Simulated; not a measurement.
AlAs in the zinc blende type, held in plane at the (001) lattices named and relaxed along the normal at PBE; tensile side. Left out are strains over 5 %, unequal in-plane strains and gaps under 0.1 eV.

Values marked by level come from PBE (plane waves to 420 eV, PAW); HSE06 (plane waves to 420 eV, PAW). Geometries and values that name no level are of the first. Spin–orbit coupling is left out; PBE gaps are too small against experiment. HSE06 ran on meshes of its own (5×5×4); its edges and gaps are taken over the mesh and over extra points off it, mostly where PBE has its edges.

| in-plane lattice of | in-plane strain (%) | HSE06 gap (eV) |
|---|---|---|
| GaAs | 0.3300 | 2.10 |
| Ge | 0.6600 | 2.06 |
| AlAs +1 % | 1.010 | 2.02 |
| AlAs +2 % | 2.010 | 1.92 |
| AlAs +3 % | 3.010 | withheld |
| InP | 4.050 | 1.72 |

### Question
Fit y = a + b x to the rows shown by least squares, with x the second column and y the third, and predict the withheld row.

### Answer
The fit gives a = 2.127 and b = -0.101, with a root-mean-square miss of 0.004 on the rows shown. At x = 3.010 it predicts 1.82; the run gives 1.82, a miss of 0.00.
